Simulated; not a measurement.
# Effect of Te → W on BeTe

Base system: BeTe in the zinc blende structure (space group F-43m, No. 216; a = 5.657 Å).

Perturbation: every Te is replaced by W, then cell and atoms are relaxed.

Method: DFT with r2SCAN, PAW potentials and a 500 eV plane-wave cutoff, scalar-relativistic without spin-orbit coupling. k-mesh 16×16×16 (Γ-centred); smearing 0.05 eV (Fermi–Dirac), for the changed cell.

```tsv
quantity	base	changed	shift
volume per atom	22.63 Å³	15.74 Å³	-6.89 Å³
density	5.01 g/cm³	10.17 g/cm³	+5.16 g/cm³
lattice parameter a	5.657 Å	5.013 Å	-0.644 Å
space group	F-43m (No. 216)	F-43m (No. 216)	–
shortest interatomic distance	2.450 Å	2.170 Å	-0.2791 Å
band gap	2.38 eV	zero	–
```

Spin-orbit coupling, missing from the scalar runs, can matter with Te. No phonon test of stability was made. As relaxed here, BeW is a hypothetical phase, not in the database extracts checked. The final runs are not spin-polarised.
